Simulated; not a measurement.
**Band gap of rutile FeF₂: levels of theory against measurement**

Reference value: 3.4 eV (measured, temperature not stated, not corrected to a static lattice; as tabulated in Kim et al. (2020), doi:10.1038/s41597-020-00723-8).

```json
[
 {"level (code)": "LDA", "value (eV)": "0.00", "cell (Å³/atom)": "11.14", "difference (eV)": "-3.40"},
 {"level (code)": "PBE", "value (eV)": "0.25 (indirect)", "cell (Å³/atom)": "12.60", "difference (eV)": "-3.15"},
 {"level (code)": "PBEsol", "value (eV)": "0.00", "cell (Å³/atom)": "11.73", "difference (eV)": "-3.40"},
 {"level (code)": "r²SCAN", "value (eV)": "1.09", "cell (Å³/atom)": "12.07", "difference (eV)": "-2.31"}
]
```

All these levels miss by at least 2.31 eV, so none is called best. No level tried lands within 1 eV. Even the nearest is off by 2.31 eV. No gap at all, against the measurement: LDA, PBEsol. Both relaxed to a cell collapsed along c (c = 2.74 Å in LDA and 2.81 Å in PBEsol, against 3.38 Å in PBE and 3.34 Å in r²SCAN), so their zero gaps belong to a different structure and don't show the functional's effect alone. All 4 levels lie below the reference.

Density-functional gaps are differences of (generalised) Kohn–Sham levels of a static lattice; semilocal ones lie below quasiparticle gaps as a rule. Measured gaps hold zero-point and thermal shifts unless a correction is named. A gap of zero means that the bands touch or overlap; how far they overlap is not shown. Spin-polarised runs: LDA (parallel moments), PBE (parallel moments), PBEsol (parallel moments), r²SCAN (parallel moments). FeF₂ orders antiferromagnetically at low temperature, while all four runs are ferromagnetic, so the gaps and cells of the antiferromagnetic ground state can differ from those shown. LDA, PBE, PBEsol, r²SCAN: the relaxation could not lower the start's symmetry, so the cell can be a saddle point above a distorted one. r²SCAN: the gap is read on the k mesh or supercell of the run alone and can be too large. Each level is taken at its own relaxed cell. Cutoffs and k meshes differ between the levels. The program's density-functional and Hartree–Fock values are scalar-relativistic unless marked +SOC, with PAW data made under PBE.

Differences are worked out from the printed values.

The program is a first-principles code.
